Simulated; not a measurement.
Substrate model: beta-cristobalite SiO2(111) with single silanols, 2x2 cell, lowest Si atoms H-capped and held; cell 10.3 x 10.3 Å at 60°; in-plane lattice constant set by hand; about 7 Å thick over the host's atoms, 24 atoms held. Calculation: PBE-D3(BJ) (plane waves to 420 eV, PAW). k mesh 1 x 1 x 1. The slab states were run without spin polarisation. A thicker slab, a larger cell or a denser mesh can move such energies by a tenth of an eV or more. No zero-point or entropy terms are included. Each state was relaxed from one prepared geometry.

End state of this step: H2O attacks the fragment of SiHCl3 (twice exchanged) and HCl forms. Atoms near the product:

| atom | x (Å) | y (Å) | z (Å) |
|---|---|---|---|
| O(29) | 5.351 | 4.435 | 7.200 |
| O(50) | 6.946 | 5.204 | 8.991 |
| O(52) | 2.341 | 4.197 | 9.011 |
| H(53) | 2.648 | 3.405 | 9.498 |
| O(54) | 4.934 | -0.417 | 9.321 |
| H(55) | 4.965 | 0.410 | 9.834 |
| Si(a0) | 5.895 | 6.255 | 9.745 |
| Cl(a2) | 4.305 | 2.524 | 10.895 |
| H(a4) | 6.604 | 6.725 | 10.943 |
| O(c0) | 4.579 | 5.349 | 10.232 |
| H(c1) | 4.608 | 3.833 | 10.625 |
| H(c2) | 3.744 | 5.321 | 9.713 |

What energy does it take to move HCl into the gas, one a cell, with the surface relaxed behind it, and what are its closest contacts before it leaves?

0.54 eV. Its closest contacts to the rest of the cell: H(c1)...O(c0) 1.57 Å, H(c1)...H(c2) 1.95 Å, H(c1)...H(53) 2.30 Å.

The cristobalite slab is an idealised model of a hydroxylated silica surface, not a relaxed bulk phase.
